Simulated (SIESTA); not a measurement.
SIESTA run on Ni₃Hg (Pm-3m, 4 atoms in the cell): self-consistent single point.

Computed with SIESTA with GGA PBEsol with spin-orbit coupling, numerical atomic orbitals DZP, PseudoDojo PBEsol fully relativistic norm-conserving potentials (rewritten from UPF to PSML).

```
CELL_PARAMETERS angstrom
      3.74491     0.00000     0.00000
      0.00000     3.74491     0.00000
      0.00000     0.00000     3.74491
ATOMIC_POSITIONS crystal
  Ni 0.00000 0.50000 0.50000
  Ni 0.50000 0.00000 0.50000
  Ni 0.50000 0.50000 0.00000
  Hg 0.00000 0.00000 0.00000
```
Moments meant for the start (each program seeds them in its own way; μB, in the order of the atoms Ni Ni Ni Hg): 2.0 2.0 2.0 0.0.

Reference input (self-consistent single point, DFT, GGA PBEsol, numerical atomic orbitals DZP, PseudoDojo PBEsol standard norm-conserving potentials (rewritten from UPF to PSML)): XC.functional = GGA; XC.authors = PBEsol; potentials = PseudoDojo PBEsol standard; PAO.BasisSize = DZP; PAO.EnergyShift = 0.01 Ry; MeshCutoff = 400 Ry; kgrid.MonkhorstPack = 9 9 9; OccupationFunction = FD; ElectronicTemperature = 1160.45 K; Spin = polarized; DM.InitSpin = [1 +2.00, 2 +2.00, 3 +2.00, 4 +0.00]; MaxSCFIterations = 150. This run's input differs from it in these lines:

```diff
@@ -1,2 +1,2 @@
-# files in the folder: Ni.psml Hg.psml (PseudoDojo PBEsol standard)
+# files in the folder: Ni.psml Hg.psml (PseudoDojo PBEsol fully relativistic)
 SystemName  Ni3Hg
@@ -36,8 +36,8 @@
 ElectronicTemperature        1160.45 K
-Spin                         polarized
+Spin                         spin-orbit
 %block DM.InitSpin
-  1 +2.00
-  2 +2.00
-  3 +2.00
-  4 +0.00
+  1 2.00 0.00 0.00
+  2 2.00 0.00 0.00
+  3 2.00 0.00 0.00
+  4 0.00 0.00 0.00
 %endblock DM.InitSpin
```

Output (repeated stretches shortened):

```
        iscf     Eharris(eV)        E_KS(eV)     FreeEng(eV)     dDmax    Ef(eV) dHmax(eV)
   scf:    1   -18012.532430   -18142.385109   -18142.539251  1.758004  0.101814 54.416649
     spin moment: {S} , |S| = {    0.00000    0.00000    1.91892 }     1.91892
   scf:    2   -18230.746179   -18199.469217   -18199.684050  0.375552 -0.090613 22.644769
     spin moment: {S} , |S| = {    0.00000   -0.00000    2.83338 }     2.83338
   scf:    3   -18216.011455   -18208.253424   -18208.461732  0.306454 -0.723347 13.587624
     spin moment: {S} , |S| = {    0.00000   -0.00000    2.63914 }     2.63914
   [... lines left out ...]
     spin moment: {S} , |S| = {    0.00000    0.00000    1.04753 }     1.04753
   scf:   22   -18213.796265   -18213.796244   -18213.980792  0.000024 -2.106144  0.000075
     spin moment: {S} , |S| = {    0.00000    0.00000    1.04792 }     1.04792
   scf:   23   -18213.796265   -18213.796253   -18213.980792  0.000018 -2.106123  0.000050
     spin moment: {S} , |S| = {    0.00000    0.00000    1.04813 }     1.04813
   scf:   24   -18213.796246   -18213.796250   -18213.980792  0.000006 -2.106131  0.000035
     spin moment: {S} , |S| = {    0.00000   -0.00000    1.04802 }     1.04802
SCF Convergence by DM+H criterion
max |DM_out - DM_in|         :     0.0000055732
max |H_out - H_in|      (eV) :     0.0000347428
SCF cycle converged after 24 iterations

Using DM_out to compute the final energy and forces

siesta: E_KS(eV) =           -18213.7962

siesta: E_KS - E_eggbox =    -18213.7962

siesta: Atomic forces (eV/Ang):
     1   -0.000000    0.000000   -0.000000
     2    0.000000    0.000000   -0.000000
     3   -0.000000    0.000000   -0.000000
     4    0.000000   -0.000000    0.000000
   Tot   -0.000000   -0.000000   -0.000000
   Max    0.000000
   Res    0.000000    sqrt( Sum f_i^2 / 3N )
   Max    0.000000    constrained

Stress tensor Voigt[x,y,z,yz,xz,xy] (kbar):      172.17      172.17      172.20       -0.00        0.00        0.00
(Free)E + p*V (eV/cell)   -18219.6250
   [... lines left out ...]
siesta: FreeEng =    -18213.980792
siesta: Cell volume =         52.519932 Ang**3
siesta:        -172.18354440       -172.18354440  kBar
   [... lines left out ...]
     1    -0.213197   18.213197    0.356012    0.000000   -0.000000    0.356012  Ni
     2    -0.213198   18.213198    0.356012    0.000000   -0.000000    0.356012  Ni
     3    -0.213200   18.213200    0.357261   -0.000000    0.000000    0.357261  Ni
     4     0.639595   19.360405    0.021269    0.000000   -0.000000   -0.021269  Hg
 Total    -0.000000                1.048016    0.000000   -0.000000    1.048016
```

The run converged in 24 iterations. Against the reference run the pressure goes from -11.64 to -17.22 GPa and the size of the net moment moves little (0.27 to 0.26 μB/atom). The pseudopotentials change along with the coupling, and the atomic orbitals are generated from them, so the pressure shift can't be read as the effect of spin-orbit coupling alone.

The starting cell comes from a database of computed structures (which also holds hypothetical and non-ambient phases and stackings), without a prior relaxation at this level. The moments settled at about 0.36 μB per Ni, far below the 2 μB guess, which is high for metallic nickel; only ferromagnetic starts were run. Values carry the incompleteness of an atom-centred basis. With a pressure of about -17 GPa the cell is away from its equilibrium volume at this level.

Cost on one core of a shared machine: roughly 4 min.
